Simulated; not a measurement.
## SiC: response to strain

Consider SiC in the zinc blende structure (space group F-43m, No. 216).

```
CELL_PARAMETERS angstrom
      0.00000     2.18988     2.18988
      2.18988     0.00000     2.18988
      2.18988     2.18988     0.00000
ATOMIC_POSITIONS crystal
  Si 0.00000 0.00000 0.00000
  C  0.25000 0.25000 0.25000
```

Cartesian axes are those of the cell as printed.

Strains are applied to the cell and any free atomic positions relax.

All numbers come from PBE, no spin-orbit coupling.

Candidates:
(a) uniaxial strain ε_zz = +1.50 %
(b) uniaxial strain ε_zz = −1.50 %
(c) uniaxial strain ε_zz = +2.00 %
(d) uniaxial strain ε_zz = −2.00 %

For the base:

- Band gap: 1.37 eV

Task: Order them by band gap, highest first.

Result: (a) uniaxial strain ε_zz = +1.50 % (1.31 eV), (c) uniaxial strain ε_zz = +2.00 % (1.29 eV), (b) uniaxial strain ε_zz = −1.50 % (1.20 eV), (d) uniaxial strain ε_zz = −2.00 % (1.15 eV)

Gaps are read on the SCF mesh and a high-symmetry path. Stability against distortions was not tested.
